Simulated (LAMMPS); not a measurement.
Symmetric tilt boundaries about [11-2] in Cu (fcc) at 0 K, each the lowest of many starting structures.

Method: classical force field (static), pair style eam, the elements' _u3.eam files (universal-3 set of Foiles, Baskes and Daw), run in LAMMPS.

```tsv
rotation (°)	energy	Σ	excess volume	plane
63	0.878 J/m²	11	0.25 Å	(714)
102	0.721 J/m²	5	0.25 Å	(5-12)
```
